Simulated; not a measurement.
## A computed series for BaHfO3: response to strain

Base system: BaHfO3 in the cubic perovskite structure (space group Pm-3m, No. 221).

```xyz
5
Lattice="4.2062 0.0000 0.0000 0.0000 4.2062 0.0000 0.0000 0.0000 4.2062" Properties=species:S:1:pos:R:3 pbc="T T T"
Ba     0.0000     0.0000     0.0000
Hf     2.1031     2.1031     2.1031
O      2.1031     0.0000     2.1031
O      0.0000     2.1031     2.1031
O      2.1031     2.1031     0.0000
```

Cartesian axes are those of the cell as printed.

Strains are applied to the cell and any free atomic positions relax.

Computed with an electronic-structure code, PBE, PAW, cutoff 420 eV, scalar-relativistic without spin-orbit coupling.

Notes on the quantities. pressure: mean of the normal stresses, compression positive.

| case | pressure | electron mass | band gap | volume per atom |
|---|---|---|---|---|
| base | -0.01 GPa | – | 3.62 eV | 14.88 Å³ |
| uniaxial strain ε_zz = −3.00 % | 5.32 GPa | 2.1 mₑ along z, 0.34 mₑ across (at Γ) | 3.55 eV | 14.44 Å³ |
| uniaxial strain ε_zz = −1.80 % | 3.02 GPa | 2.2 mₑ along z, 0.34 mₑ across (at Γ) | 3.58 eV | 14.62 Å³ |
| uniaxial strain ε_zz = −1.20 % | 1.96 GPa | 2.2 mₑ along z, 0.34 mₑ across (at Γ) | 3.60 eV | 14.71 Å³ |
| uniaxial strain ε_zz = −0.60 % | 0.95 GPa | 2.3 mₑ along z, 0.35 mₑ across (at Γ) | 3.61 eV | 14.79 Å³ |

With Hf present, leaving out spin-orbit coupling can change the band edges. Effective masses come from finite differences of ±0.01 Å⁻¹. No phonon test of stability was made.
